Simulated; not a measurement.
Lu: response to strain

Start from Lu in the hcp (Mg type) structure (space group P6_3/mmc, No. 194; a = 3.506 Å, c = 5.482 Å; relaxed with 0.1 eV smearing).

Strains are applied to the cell and any free atomic positions relax.

Method: PBE, PAW, 420 eV (without spin-orbit coupling).

Notes on the quantities. energy relative to the base: free energy F; pressure: mean of the normal stresses, compression positive.

```tsv
change	energy relative to the base	pressure	volume per atom
base	0 meV/atom	0.0 GPa	29.18 Å³
isotropic strain −3.00 %	+36 meV/atom	4.9 GPa	26.63 Å³
isotropic strain −2.00 %	+16 meV/atom	[?]	27.47 Å³
isotropic strain −1.50 %	+8.8 meV/atom	2.2 GPa	27.89 Å³
isotropic strain −1.00 %	[?]	1.5 GPa	28.31 Å³
isotropic strain +0.50 %	+0.9 meV/atom	-0.7 GPa	29.62 Å³
isotropic strain +1.00 %	+3.7 meV/atom	-1.3 GPa	30.07 Å³
isotropic strain +2.00 %	+14 meV/atom	-2.5 GPa	30.97 Å³
isotropic strain +2.50 %	+22 meV/atom	-3.0 GPa	31.43 Å³
isotropic strain +3.00 %	+31 meV/atom	-3.5 GPa	31.89 Å³
```

**Question.** Complete the table.

**Answer.** 
- isotropic strain −2.00 %, pressure: 3.1 GPa
- isotropic strain −1.00 %, energy relative to the base: +3.9 meV/atom

No phonon test of stability was made.
